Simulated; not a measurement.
Time series of an NVE run of SiC (zinc blende; 3C polytype), cell Si32C32, begun in the crystal structure, held near 2 GPa [in the run: it stayed crystalline; density 3.18 g/cm³]. These are PBE (plane waves, PAW) values and carry that method's errors. Free energies are counted from the first row's. On the run's last frame a denser k-mesh moved the forces by 0.033 eV/Å rms, the static pressure by -0.24 GPa and the free energy by -64 meV/atom, which is about how far such values are converged.

```tsv
t (fs)	F − F0 (eV)	E_kin (eV)	P (GPa)	gap at the supercell's Γ (eV)
0.0	0.000	2.726	1.70	1.20
60.0	0.397	2.330	1.71	1.16
120.0	0.386	2.343	1.84	1.17
180.0	0.553	2.175	1.77	1.17
240.0	0.567	2.161	1.84	1.18
300.0	0.480	2.249	1.79	1.16
360.0	0.523	2.205	1.68	1.16
420.0	0.575	2.153	1.77	1.15
480.0	0.774	1.955	1.84	1.12
540.0	0.413	2.316	1.92	1.15
600.0	0.479	2.249	1.85	1.17
660.0	0.483	2.245	1.79	1.16
720.0	0.356	2.372	1.79	1.12
780.0	0.755	1.973	1.71	1.13
840.0	0.256	2.471	1.69	1.18
900.0	0.475	2.252	1.82	1.16
960.0	0.501	2.226	1.77	1.15
1020.0	0.579	2.148	1.87	1.12
1080.0	0.430	2.296	1.76	1.15
1140.0	0.250	2.476	1.76	1.17
1200.0	0.638	2.090	1.82	1.14
1260.0	0.323	2.404	1.82	1.15
1320.0	0.469	2.258	1.75	1.14
1380.0	0.398	2.329	1.64	1.13
1440.0	0.286	2.440	1.82	1.17
1500.0	0.404	2.322	1.89	1.17
1560.0	0.341	2.386	1.84	1.16
1620.0	0.544	2.183	1.89	1.12
1680.0	-0.004	2.729	1.71	1.17
1740.0	0.327	2.399	1.76	1.18
1800.0	0.428	2.298	1.79	1.10
1860.0	0.128	2.599	1.83	1.16
1920.0	0.493	2.235	2.03	1.16
1980.0	0.276	2.450	1.89	1.17
```

### Question
Estimate the mean temperature and pressure of the run and judge its energy conservation.

### Answer
With 3N − 3 = 189 degrees of freedom, T = 2⟨E_kin⟩/((3N − 3)k_B) = 287 K over all steps; mean pressure 1.80 GPa; F + E_kin drifts by -0.01 meV/atom per ps, negligible against the kinetic energy of 36 meV/atom. The gap at the supercell's Γ point averages 1.16 eV.
